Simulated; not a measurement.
## AgBr: pressure series

The reference is AgBr in the rock salt structure (space group Fm-3m, No. 225).

```
AgBr
1.0
    0.00000     2.89217     2.89217
    2.89217     0.00000     2.89217
    2.89217     2.89217     0.00000
Ag Br
1 1
Direct
  0.00000   0.00000   0.00000
  0.50000   0.50000   0.50000
```

Cell and atoms are relaxed at each pressure.

Method: r2SCAN/PAW, without spin-orbit coupling.

Two rows of this table had their results exchanged by mistake.

```csv
pressure,volume per atom (Å³),shortest distance (Å),band gap
pressure −2 GPa,25.44,2.941,1.30 eV
pressure −1 GPa,24.77,2.915,1.29 eV
pressure 0.3 GPa,24.04,2.886,1.29 eV
pressure 0.7 GPa,22.86,2.838,1.30 eV
pressure 1.5 GPa,23.48,2.863,1.29 eV
pressure 3 GPa,23.84,2.878,1.29 eV
pressure 5 GPa,22.17,2.809,1.31 eV
pressure 7.5 GPa,21.45,2.779,1.33 eV
pressure 10 GPa,20.85,2.752,1.35 eV
```

**Question.** Which two?

**Answer.** The rows for pressure 0.7 GPa and pressure 3 GPa: the volume has to fall steadily with pressure, so 23.84 Å³ belongs to pressure 0.7 GPa and 22.86 Å³ to pressure 3 GPa.

Load acts through the strain it causes; cell and atoms are relaxed under it. Stability against distortions was not tested. Competing high-pressure phases were not computed.
